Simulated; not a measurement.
Base system: InSb (space group Cmcm, No. 63; a = 6.009 Å, b = 6.245 Å, c = 17.309 Å; a cell from a computed database, its experimental status unchecked). Axes: x, y, z lie along a, b, c of the conventional cell.

Structures relaxed with PBEsol/PAW, without spin-orbit coupling.

Base:

Simulated powder pattern, Cu Kα1, λ = 1.54056 Å (kinematic, ideal powder, no thermal factors, no anomalous dispersion; the 10 strongest lines at most, above 2 %, up to 2θ = 90°):

```
2θ (°)  I/Imax (%)    hkl
------  ----------  -----
28.56           14  (020)
29.71           83  (200)
30.97           72  (006)
32.58          100  (023)
43.45           57  (206)
44.67           82  (223)
56.12           19  (029)
64.78           25  (229)
70.63           13  (406)
71.53           20  (423)
```

One thing is altered: the symmetric strain tensor [-0.0057 -0.0083 0.0107; -0.0083 0.0191 -0.0030; 0.0107 -0.0030 0.0081], atoms relaxed at fixed cell.

Problem. Where do the lines fall after the change?

Solution. 
Simulated powder pattern, Cu Kα1, λ = 1.54056 Å (kinematic, ideal powder, no thermal factors, no anomalous dispersion; the 10 strongest lines at most, above 2 %, up to 2θ = 90°):

```json
[
 {"2θ (°)": "29.89", "d (Å)": "2.987", "I/Imax (%)": "100", "hkl": "(200)"},
 {"2θ (°)": "30.72", "d (Å)": "2.908", "I/Imax (%)": "90", "hkl": "(006)"},
 {"2θ (°)": "31.96", "d (Å)": "2.798", "I/Imax (%)": "61", "hkl": "(0 2 -3)"},
 {"2θ (°)": "32.12", "d (Å)": "2.785", "I/Imax (%)": "61", "hkl": "(023)"},
 {"2θ (°)": "42.91", "d (Å)": "2.106", "I/Imax (%)": "35", "hkl": "(206)"},
 {"2θ (°)": "43.75", "d (Å)": "2.068", "I/Imax (%)": "25", "hkl": "(2 -2 3)"},
 {"2θ (°)": "43.88", "d (Å)": "2.061", "I/Imax (%)": "33", "hkl": "(2 0 -6)"},
 {"2θ (°)": "44.35", "d (Å)": "2.041", "I/Imax (%)": "24", "hkl": "(-2 2 3)"},
 {"2θ (°)": "44.54", "d (Å)": "2.033", "I/Imax (%)": "25", "hkl": "(223)"},
 {"2θ (°)": "44.89", "d (Å)": "2.017", "I/Imax (%)": "24", "hkl": "(2 2 -3)"}
]
```

The indices refer to the base's conventional cell; one index is shown for lines that coincide. The space group is now P-1 (No. 2).

Stability against distortions was not tested. The final runs are not spin-polarised. This is not the structure that InSb has at room temperature and ambient pressure.
